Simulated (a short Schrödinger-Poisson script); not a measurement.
System: gated Al0.25Ga0.75N/GaN polarisation-induced gas, at 300 K.

```tsv
layer	material	thickness (nm)	Na (cm⁻³)
1	Al0.25Ga0.75N	10	-
2	GaN	6000	2e14
```

Constants are typed, rounded textbook-type inputs, not results; the design itself was drawn at random and stands for no fabricated device. Al0.25Ga0.75N: permittivity 9.35, conduction-band edge (eV) 0.336, gap (eV) 3.91, electron mass (mₑ) 0.23, Nv at 300 K (cm⁻³) 4.6e19. GaN: permittivity 9.5, conduction-band edge (eV) 0, gap (eV) 3.43, Nv at 300 K (cm⁻³) 4.6e19.

Channel valleys (confinement mass, in-plane density-of-states mass, number): Γ 0.2, 0.2, 1. At the gate the conduction-band edge of layer 1 lies 1.17 eV − eVg above the Fermi level of the channel; the field vanishes at the back. Sheet of polarisation charge: +1.2e13 e/cm² at 10 nm from the gate. The barrier under the gate holds no holes. Gaps are held at their typed values at every temperature. Mesh 0.08 nm at interfaces.

Solved with a short Schrödinger-Poisson script written for these runs: 1D Poisson equation in equilibrium, electrons quantum, Hartree plus LDA exchange-correlation (BenDaniel-Duke, 40 states a valley, the channel's in-plane mass for all, wave functions free to enter the barrier), parabolic valleys, classical holes, full ionisation, no traps, pinning or gate leakage.

The same stack at other levels of the model or other numerical settings:

```tsv
run	sheet density of all electrons at Vg = 0.5 V (cm⁻²)	sheet density of all electrons at Vg = -1 V (cm⁻²)	capacitance at Vg = 0.5 V (μF/cm²)	centroid of the channel electrons at Vg = 0.5 V (nm)	rough cost against the base
base	8.87e12	2.01e12	0.766	2.28	about 1
electrons treated as classical, Boltzmann	9.48e12	2.15e12	0.802	1.22	0.01
electrons treated as classical, Fermi-Dirac	8.72e12	2.05e12	0.731	2.20	0.08
electrons treated as quantum, Hartree	8.67e12	1.91e12	0.760	2.54	0.6
mesh six times as coarse	8.87e12	2.01e12	0.766	2.21	0.3
one subband a valley	8.83e12	1.99e12	0.761	1.57	0.3
```

The classical rows ignore confinement, and Boltzmann statistics overrate the density once the band edge passes the Fermi level.
